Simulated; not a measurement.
Structure of molten B₃₂N₃₂H₄ (periodic cell): The frame is taken from the liquid, at a set temperature of 3800 K (mean kinetic temperature of the stretch 3645 K), run with the CHGNet potential and a short-range wall. N atoms were pushed apart under 1.9 Å during the dynamics, to hinder bonds among them. The volume is set by the preparation, not predicted. It is a model cell: composition and starting density were chosen by hand, and all elements were melted together. Formal charges leave 4 electrons over. Levels lie close to the Fermi energy in this frame, and no moments were tried. The stretch lasted under a few ps.

```yaml
crystal:
  lattice:
    - [8.79084, 0.00000, 0.00000]
    - [0.00000, 8.79084, 0.00000]
    - [0.00000, 0.00000, 8.79084]
  atoms:
    - { symbol: B, position: [0.06612, 0.87466, 0.16732] }
    - { symbol: B, position: [0.43713, 0.73273, 0.89224] }
    - { symbol: B, position: [0.02622, 0.99076, 0.75213] }
    - { symbol: B, position: [0.58037, 0.31080, 0.31627] }
    - { symbol: B, position: [0.36404, 0.55898, 0.63104] }
    - { symbol: B, position: [0.68625, 0.09462, 0.51490] }
    - { symbol: B, position: [0.70693, 0.97105, 0.02102] }
    - { symbol: B, position: [0.24887, 0.39140, 0.47299] }
    - { symbol: B, position: [0.33605, 0.25530, 0.26632] }
    - { symbol: B, position: [0.48023, 0.30721, 0.89076] }
    - { symbol: B, position: [0.03792, 0.74587, 0.34275] }
    - { symbol: B, position: [0.86009, 0.29450, 0.40503] }
    - { symbol: B, position: [0.05814, 0.40925, 0.83315] }
    - { symbol: B, position: [0.29863, 0.74858, 0.14204] }
    - { symbol: B, position: [0.07464, 0.23188, 0.51916] }
    - { symbol: B, position: [0.21439, 0.03120, 0.12104] }
    - { symbol: B, position: [0.27026, 0.26046, 0.97021] }
    - { symbol: B, position: [0.23658, 0.91567, 0.62039] }
    - { symbol: B, position: [0.76808, 0.07489, 0.68841] }
    - { symbol: B, position: [0.77275, 0.79602, 0.92763] }
    - { symbol: B, position: [0.52136, 0.45389, 0.10120] }
    - { symbol: B, position: [0.80762, 0.55778, 0.49418] }
    - { symbol: B, position: [0.82432, 0.78846, 0.53469] }
    - { symbol: B, position: [0.63136, 0.69539, 0.22126] }
    - { symbol: B, position: [0.62210, 0.07377, 0.20468] }
    - { symbol: B, position: [0.08074, 0.52706, 0.52266] }
    - { symbol: B, position: [0.92364, 0.99523, 0.43787] }
    - { symbol: B, position: [0.42742, 0.82287, 0.38037] }
    - { symbol: B, position: [0.36495, 0.46248, 0.84246] }
    - { symbol: B, position: [0.47481, 0.93611, 0.20968] }
    - { symbol: B, position: [0.71077, 0.52502, 0.00388] }
    - { symbol: B, position: [0.84045, 0.57119, 0.76138] }
    - { symbol: N, position: [0.32368, 0.91148, 0.19993] }
    - { symbol: N, position: [0.69609, 0.61611, 0.58244] }
    - { symbol: N, position: [0.39244, 0.58983, 0.76707] }
    - { symbol: N, position: [0.30492, 0.53048, 0.51051] }
    - { symbol: N, position: [0.82590, 0.62294, 0.93097] }
    - { symbol: N, position: [0.92394, 0.15740, 0.46815] }
    - { symbol: N, position: [0.85713, 0.05638, 0.81690] }
    - { symbol: N, position: [0.67357, 0.19621, 0.63599] }
    - { symbol: N, position: [0.66043, 0.55401, 0.16247] }
    - { symbol: N, position: [0.09552, 0.95978, 0.04729] }
    - { symbol: N, position: [0.47701, 0.35175, 0.21437] }
    - { symbol: N, position: [0.95230, 0.65578, 0.44902] }
    - { symbol: N, position: [0.56827, 0.79900, 0.32775] }
    - { symbol: N, position: [0.42920, 0.66345, 0.11621] }
    - { symbol: N, position: [0.00571, 0.50341, 0.69544] }
    - { symbol: N, position: [0.31907, 0.23102, 0.44044] }
    - { symbol: N, position: [0.10418, 0.72062, 0.19496] }
    - { symbol: N, position: [0.15143, 0.04599, 0.67028] }
    - { symbol: N, position: [0.02990, 0.92898, 0.33960] }
    - { symbol: N, position: [0.70113, 0.13922, 0.05345] }
    - { symbol: N, position: [0.71183, 0.83489, 0.10783] }
    - { symbol: N, position: [0.74378, 0.41861, 0.44032] }
    - { symbol: N, position: [0.53886, 0.83122, 0.85254] }
    - { symbol: N, position: [0.14181, 0.89575, 0.89979] }
    - { symbol: N, position: [0.21112, 0.43381, 0.90564] }
    - { symbol: N, position: [0.77634, 0.92805, 0.49387] }
    - { symbol: N, position: [0.59109, 0.42995, 0.95899] }
    - { symbol: N, position: [0.32615, 0.87280, 0.48681] }
    - { symbol: N, position: [0.23719, 0.20877, 0.12262] }
    - { symbol: N, position: [0.42070, 0.16517, 0.90803] }
    - { symbol: N, position: [0.09148, 0.37654, 0.44896] }
    - { symbol: N, position: [0.62076, 0.16990, 0.35854] }
    - { symbol: H, position: [0.81155, 0.10660, 0.10881] }
    - { symbol: H, position: [0.58116, 0.59806, 0.64530] }
    - { symbol: H, position: [0.84603, 0.07223, 0.91594] }
    - { symbol: H, position: [0.37492, 0.11500, 0.81144] }
```

Calculation: PBE, scalar-relativistic without spin-orbit coupling (plane waves to 420 eV, PAW). Sampling: one k-point at (1/4, 1/4, 1/4); Fermi-Dirac width 0.1 eV; no spin polarisation. One k-point is coarse where levels lie close to the Fermi energy, as here: forces can move by some tenths of an eV/Å on a denser mesh.

Q: What static pressure (without the ions' kinetic part) does the frame have on this sampling and cutoff?

A: -1.41 GPa

Q: Give the DFT forces beside those of the CHGNet potential, and the mean absolute difference of the components.

A: 
```json
[
 {"atom": "B1", "Fx": "-2.51", "Fy": "-2.49", "Fz": "4.97", "Fx CHGNet": "-1.92", "Fy CHGNet": "-2.59", "Fz CHGNet": "4.62"},
 {"atom": "B2", "Fx": "-0.29", "Fy": "-1.91", "Fz": "0.91", "Fx CHGNet": "1.12", "Fy CHGNet": "-1.77", "Fz CHGNet": "-0.33"},
 {"atom": "B3", "Fx": "0.82", "Fy": "-0.10", "Fz": "5.89", "Fx CHGNet": "-0.53", "Fy CHGNet": "0.86", "Fz CHGNet": "3.98"},
 {"atom": "B4", "Fx": "2.62", "Fy": "1.44", "Fz": "3.05", "Fx CHGNet": "2.70", "Fy CHGNet": "1.35", "Fz CHGNet": "2.82"},
 {"atom": "B5", "Fx": "2.14", "Fy": "2.40", "Fz": "2.97", "Fx CHGNet": "2.07", "Fy CHGNet": "1.32", "Fz CHGNet": "0.78"},
 {"atom": "B6", "Fx": "-3.24", "Fy": "1.95", "Fz": "-3.59", "Fx CHGNet": "-2.49", "Fy CHGNet": "1.63", "Fz CHGNet": "-2.42"},
 {"atom": "B7", "Fx": "-1.81", "Fy": "-3.06", "Fz": "0.77", "Fx CHGNet": "-1.91", "Fy CHGNet": "-2.27", "Fz CHGNet": "0.84"},
 {"atom": "B8", "Fx": "3.07", "Fy": "-5.79", "Fz": "-3.07", "Fx CHGNet": "2.77", "Fy CHGNet": "-5.15", "Fz CHGNet": "-1.59"},
 {"atom": "B9", "Fx": "-0.65", "Fy": "0.32", "Fz": "-0.14", "Fx CHGNet": "-0.27", "Fy CHGNet": "0.15", "Fz CHGNet": "0.38"},
 {"atom": "B10", "Fx": "1.78", "Fy": "4.66", "Fz": "-1.64", "Fx CHGNet": "1.90", "Fy CHGNet": "2.38", "Fz CHGNet": "-0.61"},
 {"atom": "B11", "Fx": "0.12", "Fy": "2.52", "Fz": "-2.43", "Fx CHGNet": "0.55", "Fy CHGNet": "2.46", "Fz CHGNet": "-1.16"},
 {"atom": "B12", "Fx": "-3.06", "Fy": "1.49", "Fz": "1.99", "Fx CHGNet": "-2.16", "Fy CHGNet": "1.20", "Fz CHGNet": "1.85"},
 {"atom": "B13", "Fx": "2.33", "Fy": "2.58", "Fz": "-1.16", "Fx CHGNet": "2.08", "Fy CHGNet": "2.82", "Fz CHGNet": "-1.75"},
 {"atom": "B14", "Fx": "-1.63", "Fy": "-0.99", "Fz": "1.46", "Fx CHGNet": "-1.59", "Fy CHGNet": "-0.45", "Fz CHGNet": "1.56"},
 {"atom": "B15", "Fx": "0.06", "Fy": "-3.47", "Fz": "-1.92", "Fx CHGNet": "-0.71", "Fy CHGNet": "-1.49", "Fz CHGNet": "-1.39"},
 {"atom": "B16", "Fx": "3.59", "Fy": "3.53", "Fz": "1.66", "Fx CHGNet": "2.63", "Fy CHGNet": "2.58", "Fz CHGNet": "1.26"},
 {"atom": "B17", "Fx": "0.17", "Fy": "1.28", "Fz": "0.48", "Fx CHGNet": "0.65", "Fy CHGNet": "0.75", "Fz CHGNet": "0.53"},
 {"atom": "B18", "Fx": "3.13", "Fy": "1.28", "Fz": "-5.03", "Fx CHGNet": "1.73", "Fy CHGNet": "1.32", "Fz CHGNet": "-3.68"},
 {"atom": "B19", "Fx": "-1.67", "Fy": "3.90", "Fz": "3.66", "Fx CHGNet": "-1.75", "Fy CHGNet": "3.46", "Fz CHGNet": "2.18"},
 {"atom": "B20", "Fx": "-2.34", "Fy": "-2.43", "Fz": "2.74", "Fx CHGNet": "-2.63", "Fy CHGNet": "-1.85", "Fz CHGNet": "3.29"},
 {"atom": "B21", "Fx": "0.95", "Fy": "5.08", "Fz": "2.80", "Fx CHGNet": "0.47", "Fy CHGNet": "3.54", "Fz CHGNet": "2.28"},
 {"atom": "B22", "Fx": "-0.46", "Fy": "-3.21", "Fz": "-3.43", "Fx CHGNet": "1.08", "Fy CHGNet": "-1.87", "Fz CHGNet": "-3.35"},
 {"atom": "B23", "Fx": "-0.91", "Fy": "-4.50", "Fz": "2.02", "Fx CHGNet": "-0.57", "Fy CHGNet": "-3.50", "Fz CHGNet": "0.74"},
 {"atom": "B24", "Fx": "-0.49", "Fy": "3.23", "Fz": "-3.65", "Fx CHGNet": "-0.63", "Fy CHGNet": "2.12", "Fz CHGNet": "-2.88"},
 {"atom": "B25", "Fx": "-2.99", "Fy": "1.69", "Fz": "0.40", "Fx CHGNet": "-1.22", "Fy CHGNet": "1.84", "Fz CHGNet": "0.46"},
 {"atom": "B26", "Fx": "-3.10", "Fy": "0.00", "Fz": "3.47", "Fx CHGNet": "-2.72", "Fy CHGNet": "0.01", "Fz CHGNet": "1.82"},
 {"atom": "B27", "Fx": "0.21", "Fy": "0.79", "Fz": "-2.19", "Fx CHGNet": "0.06", "Fy CHGNet": "0.38", "Fz CHGNet": "-1.32"},
 {"atom": "B28", "Fx": "-2.03", "Fy": "0.27", "Fz": "3.90", "Fx CHGNet": "-2.57", "Fy CHGNet": "0.74", "Fz CHGNet": "2.69"},
 {"atom": "B29", "Fx": "-2.52", "Fy": "-4.95", "Fz": "2.93", "Fx CHGNet": "-1.76", "Fy CHGNet": "-2.99", "Fz CHGNet": "2.17"},
 {"atom": "B30", "Fx": "5.33", "Fy": "1.79", "Fz": "-0.16", "Fx CHGNet": "3.48", "Fy CHGNet": "-0.30", "Fz CHGNet": "1.09"},
 {"atom": "B31", "Fx": "0.60", "Fy": "2.08", "Fz": "2.43", "Fx CHGNet": "1.16", "Fy CHGNet": "1.98", "Fz CHGNet": "1.67"},
 {"atom": "B32", "Fx": "3.66", "Fy": "1.17", "Fz": "0.04", "Fx CHGNet": "2.97", "Fy CHGNet": "-0.18", "Fz CHGNet": "1.01"},
 {"atom": "N33", "Fx": "-1.61", "Fy": "0.85", "Fz": "-2.71", "Fx CHGNet": "-1.40", "Fy CHGNet": "1.74", "Fz CHGNet": "-2.37"},
 {"atom": "N34", "Fx": "0.17", "Fy": "4.80", "Fz": "5.88", "Fx CHGNet": "-1.67", "Fy CHGNet": "5.10", "Fz CHGNet": "5.86"},
 {"atom": "N35", "Fx": "2.99", "Fy": "6.65", "Fz": "3.91", "Fx CHGNet": "3.35", "Fy CHGNet": "6.29", "Fz CHGNet": "6.50"},
 {"atom": "N36", "Fx": "-4.72", "Fy": "-0.10", "Fz": "-7.41", "Fx CHGNet": "-4.10", "Fy CHGNet": "0.46", "Fz CHGNet": "-7.25"},
 {"atom": "N37", "Fx": "-1.44", "Fy": "0.14", "Fz": "-4.56", "Fx CHGNet": "-1.33", "Fy CHGNet": "0.47", "Fz CHGNet": "-4.46"},
 {"atom": "N38", "Fx": "3.12", "Fy": "3.15", "Fz": "-0.61", "Fx CHGNet": "2.41", "Fy CHGNet": "2.68", "Fz CHGNet": "-0.42"},
 {"atom": "N39", "Fx": "5.60", "Fy": "-3.16", "Fz": "-12.31", "Fx CHGNet": "5.86", "Fy CHGNet": "-3.96", "Fz CHGNet": "-11.58"},
 {"atom": "N40", "Fx": "0.67", "Fy": "-4.37", "Fz": "0.93", "Fx CHGNet": "1.22", "Fy CHGNet": "-4.12", "Fz CHGNet": "0.18"},
 {"atom": "N41", "Fx": "1.87", "Fy": "-2.22", "Fz": "-0.59", "Fx CHGNet": "1.58", "Fy CHGNet": "-1.87", "Fz CHGNet": "-0.14"},
 {"atom": "N42", "Fx": "-1.97", "Fy": "1.61", "Fz": "-4.85", "Fx CHGNet": "-0.01", "Fy CHGNet": "1.51", "Fz CHGNet": "-6.07"},
 {"atom": "N43", "Fx": "-4.39", "Fy": "-1.40", "Fz": "1.04", "Fx CHGNet": "-4.09", "Fy CHGNet": "-0.46", "Fz CHGNet": "-0.12"},
 {"atom": "N44", "Fx": "-1.49", "Fy": "0.11", "Fz": "2.55", "Fx CHGNet": "-1.25", "Fy CHGNet": "-0.98", "Fz CHGNet": "2.47"},
 {"atom": "N45", "Fx": "-1.23", "Fy": "0.03", "Fz": "0.52", "Fx CHGNet": "-0.36", "Fy CHGNet": "0.69", "Fz CHGNet": "-0.20"},
 {"atom": "N46", "Fx": "-2.36", "Fy": "-1.09", "Fz": "-3.59", "Fx CHGNet": "-1.90", "Fy CHGNet": "-0.79", "Fz CHGNet": "-2.72"},
 {"atom": "N47", "Fx": "-2.03", "Fy": "0.84", "Fz": "1.64", "Fx CHGNet": "-2.07", "Fy CHGNet": "0.14", "Fz CHGNet": "1.79"},
 {"atom": "N48", "Fx": "-1.40", "Fy": "2.61", "Fz": "-2.64", "Fx CHGNet": "-1.62", "Fy CHGNet": "2.58", "Fz CHGNet": "-3.02"},
 {"atom": "N49", "Fx": "2.29", "Fy": "-1.53", "Fz": "-0.30", "Fx CHGNet": "1.93", "Fy CHGNet": "-1.21", "Fz CHGNet": "-0.55"},
 {"atom": "N50", "Fx": "-1.58", "Fy": "-0.61", "Fz": "-1.89", "Fx CHGNet": "-0.67", "Fy CHGNet": "-1.03", "Fz CHGNet": "-0.92"},
 {"atom": "N51", "Fx": "-0.83", "Fy": "-2.96", "Fz": "-0.65", "Fx CHGNet": "-0.83", "Fy CHGNet": "-2.82", "Fz CHGNet": "-1.26"},
 {"atom": "N52", "Fx": "1.49", "Fy": "-4.00", "Fz": "3.55", "Fx CHGNet": "1.62", "Fy CHGNet": "-4.23", "Fz CHGNet": "4.45"},
 {"atom": "N53", "Fx": "2.12", "Fy": "0.24", "Fz": "-2.48", "Fx CHGNet": "1.94", "Fy CHGNet": "0.79", "Fz CHGNet": "-3.49"},
 {"atom": "N54", "Fx": "4.63", "Fy": "-4.22", "Fz": "-3.53", "Fx CHGNet": "3.45", "Fy CHGNet": "-4.99", "Fz CHGNet": "-3.65"},
 {"atom": "N55", "Fx": "2.70", "Fy": "1.70", "Fz": "-0.64", "Fx CHGNet": "1.48", "Fy CHGNet": "0.41", "Fz CHGNet": "0.22"},
 {"atom": "N56", "Fx": "-2.09", "Fy": "0.75", "Fz": "-0.89", "Fx CHGNet": "-2.31", "Fy CHGNet": "1.44", "Fz CHGNet": "1.07"},
 {"atom": "N57", "Fx": "-1.17", "Fy": "-4.71", "Fz": "-0.32", "Fx CHGNet": "-0.79", "Fy CHGNet": "-4.63", "Fz CHGNet": "0.33"},
 {"atom": "N58", "Fx": "0.84", "Fy": "2.75", "Fz": "0.69", "Fx CHGNet": "-0.01", "Fy CHGNet": "1.74", "Fz CHGNet": "-0.04"},
 {"atom": "N59", "Fx": "-0.89", "Fy": "-4.44", "Fz": "-3.54", "Fx CHGNet": "-2.05", "Fy CHGNet": "-3.87", "Fz CHGNet": "-3.26"},
 {"atom": "N60", "Fx": "-2.24", "Fy": "0.15", "Fz": "4.69", "Fx CHGNet": "-0.91", "Fy CHGNet": "-0.34", "Fz CHGNet": "3.72"},
 {"atom": "N61", "Fx": "0.33", "Fy": "-2.70", "Fz": "2.44", "Fx CHGNet": "0.07", "Fy CHGNet": "-2.06", "Fz CHGNet": "1.96"},
 {"atom": "N62", "Fx": "-2.02", "Fy": "-0.45", "Fz": "-0.13", "Fx CHGNet": "-2.45", "Fy CHGNet": "1.57", "Fz CHGNet": "-0.25"},
 {"atom": "N63", "Fx": "-2.33", "Fy": "2.91", "Fz": "0.72", "Fx CHGNet": "-2.18", "Fy CHGNet": "1.34", "Fz CHGNet": "0.48"},
 {"atom": "N64", "Fx": "3.61", "Fy": "-6.32", "Fz": "-0.34", "Fx CHGNet": "2.44", "Fy CHGNet": "-5.53", "Fz CHGNet": "0.03"},
 {"atom": "H65", "Fx": "-0.59", "Fy": "2.02", "Fz": "-0.63", "Fx CHGNet": "-1.12", "Fy CHGNet": "2.55", "Fz CHGNet": "-1.07"},
 {"atom": "H66", "Fx": "2.85", "Fy": "0.67", "Fz": "-1.60", "Fx CHGNet": "3.22", "Fy CHGNet": "0.91", "Fz CHGNet": "-1.48"},
 {"atom": "H67", "Fx": "-0.19", "Fy": "1.94", "Fz": "7.22", "Fx CHGNet": "-0.10", "Fy CHGNet": "1.96", "Fz CHGNet": "7.69"},
 {"atom": "H68", "Fx": "0.42", "Fy": "-0.18", "Fz": "0.30", "Fx CHGNet": "0.65", "Fy CHGNet": "0.02", "Fz CHGNet": "0.02"}
]
```
(forces in eV/Å)
Mean absolute difference 0.653 eV/Å against an r.m.s. DFT component of 2.84 eV/Å.
